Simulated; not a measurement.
Consider a (001) superlattice of 4 unit cells of PbTiO3 and 4 of LaScO3 (both in the cubic perovskite type), in-plane lattice that of SrTiO3; the last plane of LaScO3 is replaced by that of PbTiO3, so both interfaces are alike; the cell holds Pb4O24Ti5La4Sc3 (PbTiO3 and LaScO3 held in this type, which need not be the stable form; untilted and non-polar, as the cell's symmetry holds it, where a distortion can lie lower).

The numbers are results of PBE (plane waves to 420 eV, PAW), not measurements. Scalar-relativistic, without spin–orbit coupling; the runs are not spin-polarised; with elements this heavy it can move edges by tenths of an eV. Its k-point mesh 9×9×1, Fermi–Dirac width 0.05 eV.

Q: Predict its period and gap.

A: 
```
Quantity                                                                                                                                                                                 Value
-------------------------------------------------------------------------  -------------------------------------------------------------------------------------------------------------------
period                                                                                                                                                                                 32.43 Å
in-plane lattice vector                                                                                                                                                                3.936 Å
strain of bulk PbTiO3 held on this lattice, in plane and along the normal                                                                                                -0.76 %, then +0.65 %
strain of bulk LaScO3 held on this lattice, in plane and along the normal                                                                                                -3.30 %, then +1.70 %
PBE gap of the superlattice by band count                                                                                            none or nearly none, so that it is metallic at this level
band offsets                                                               not given, since the middle of a layer isn't like its bulk (the averaged potential bends, or planes rumple or pair)
```
